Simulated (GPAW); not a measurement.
**Short convergence ladders for GeTe (R3m, 2 atoms in the cell)**

```
CELL_PARAMETERS angstrom
      2.10078     1.21288     3.69006
     -2.10078     1.21288     3.69006
      0.00000    -2.42577     3.69006
ATOMIC_POSITIONS crystal
  Ge 0.99675 0.99675 0.99675
  Te 0.52878 0.52878 0.52878
```

Base method: PBE, GPAW PAW datasets PBE (gpaw-data 1.0.1) (plane waves; GPAW).

Base settings: mode = pw; ecut = 600 eV; xc = PBE; kpts = 5 5 5; mesh shift (steps) = 0 0 0; occupations.name = fermi-dirac; occupations.width = 0 eV; nbands = -8; convergence.bands = -6; symmetry.symmorphic = false.

**The width of Fermi-Dirac smearing**

The mesh stays at the base's, so the ladder's end is converged at best in this setting alone.

Only quantities that move along the ladder and can be compared are tabulated.

| occupations.width | free energy less the last step's (meV/atom) | pressure (GPa) | largest difference of a force vector from the last step's (eV/Å) |
|---|---|---|---|
| 1 eV | -679.54 | 3.02 | 0.598 |
| 0.5 eV | -100.18 | -0.06 | 0.247 |
| 0.2 eV | -4.65 | -0.36 | 0.027 |
| 0.1 eV | -0.24 | -0.29 | 0.002 |
| 0.02 eV | 0.00 | -0.28 | 0.000 |

Widest occupations.width that holds the free energy within 2 meV/atom of the last step, with all finer ones: 0.1 eV; the step before is off by 4.6 meV/atom.

Widest occupations.width that holds the forces within 0.02 eV/Å of the last step, with all finer ones: 0.1 eV; the step before is off by 0.027 eV/Å.

Widest occupations.width that holds the pressure within 1 GPa of the last step, with all finer ones: 0.5 eV; the step before is off by 3.3 GPa.

**The setting conv density**

Moved along: convergence.energy, convergence.eigenstates.

The mesh stays at the base's, so the ladder's end is converged at best in this setting alone.

Only quantities that move along the ladder and can be compared are tabulated.

| convergence.density | largest difference of a force vector from the last step's (eV/Å) |
|---|---|
| 0.001 e/electron | 0.071 |
| 0.0001 e/electron | 0.005 |
| 1e-06 e/electron | 0.000 |
| 1e-07 e/electron | 0.000 |

Coarsest convergence.density that holds the forces within 0.02 eV/Å of the last step, with all finer ones: 0.0001 e/electron; the step before is off by 0.071 eV/Å.

On the base run: the starting cell comes from a database of computed structures (which also holds hypothetical and non-ambient phases and stackings), without a prior relaxation at this level. Its lattice was rescaled by up to half a per cent. One atom was moved a little off its site on purpose.

Left out of this page: 1 run of the series unsound by tests on forces, stress, charge or solver warnings.
